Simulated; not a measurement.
Consider Ca in the fcc (Cu type) structure (space group Fm-3m, No. 225).

```
CELL_PARAMETERS angstrom
      0.00000     2.72759     2.72759
      2.72759     0.00000     2.72759
      2.72759     2.72759     0.00000
ATOMIC_POSITIONS crystal
  Ca 0.00000 0.00000 0.00000
```

The other end (x = 1) is Mg in the fcc (Cu type) structure (space group Fm-3m, No. 225; a model cell, its experimental status unchecked): 22.69 Å³/atom, gap zero; this end may not be an ambient phase.

Method: PBEsol (plane waves to 420 eV, PAW, no spin-orbit coupling).

Perturbation: Mg replaces 66.7 % of the Ca, ordered in a cell of 3 atoms (starting symmetry P-3m1) and fully relaxed.

Tabulated Pauling electronegativity and covalent radius: Ca 1.00, 1.76 Å; Mg 1.31, 1.41 Å.

Starting cell:

```xyz
3
Lattice="-2.4287 0.0000 -2.4287 2.4287 -2.4287 0.0000 -4.8574 -4.8574 4.8574" Properties=species:S:1:pos:R:3 pbc="T T T"
Mg     0.0000     0.0000     0.0000
Ca    -2.4287    -4.8574     2.4287
Mg    -2.4287    -2.4287     0.0000
```

Problem. What does the calculation give for the deviation of the volume from the linear after the change?

Solution. The deviation of the volume from the linear (Vegard-type) interpolation comes out as -0.2 %.

Problem. Predict the new mixing energy.

Solution. The mixing energy amounts to +0.06 eV/atom (to 0.01 eV only: unlike meshes or grids) (against an end that may be hypothetical).

Each cell is one ordered arrangement of few atoms, which overstates ordering effects compared with a random alloy. The layered fcc-based cell is hypothetical: real CaMg2 is a stable Laves phase (C14, MgZn2 type), so the positive mixing energy doesn't mean that Ca and Mg form no compound. No phonon test of stability was made. This is not the structure that Mg has at room temperature and ambient pressure.

The program is a quantum-chemistry and plane-wave code.
